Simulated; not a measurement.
Data:

```xyz
2
Lattice="3.0989 0.0000 0.0000 -1.5495 2.7979 0.0000 0.0000 0.0000 5.1793" Properties=species:S:1:pos:R:3 pbc="T T T"
Zr     0.0000     1.9235     3.8844
Zr     1.5495     0.8744     1.2948
```

No spin polarisation.

Level of theory: PBE, PAW, 420 eV (spin-orbit coupling left out), earlier PAW set. k-mesh 21×21×11 (Γ-centred); smearing 0.1 eV (Fermi–Dirac).

Question: Predict the pressure, band gap and space group.

Answer: Pressure (mean of the normal stresses, compression positive): 3.9 GPa
Band gap: zero
Space group: Cmcm (No. 63)

The cells carry an imposed strain or load. Stability against distortions was not tested. All final runs are without spin polarisation. The cell was made from Zr in the hcp (Mg type) structure (space group P6_3/mmc, No. 194) by this change: uniaxial strain ε_xx = −4.08 %.
